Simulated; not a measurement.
Consider HgSe in the zinc blende structure (space group F-43m, No. 216; a = 6.1835 Å).

All numbers come from r2SCAN, PAW, 500 eV (no SOC).

Before the change:

| Item | Value |
|---|---|
| Band gap | zero |

Perturbation: full substitution Hg → Cd; the structure is relaxed again.

Tabulated Pauling electronegativity and covalent radius: Hg 2.00, 1.32 Å; Cd 1.69, 1.44 Å.

Estimate the effect on the band gap and hole mass.

The band gap becomes 1.04 eV (base: zero); the hole mass (degenerate bands, along [100]) is 0.098, 0.70, 0.70 mₑ (at Γ).

With Hg present, leaving out spin-orbit coupling can change the band edges. Effective masses come from finite differences of ±0.01 Å⁻¹. Stability against distortions was not tested. All final runs are without spin polarisation. A zero or small gap of HgSe can be the functional's error rather than a property of the material.
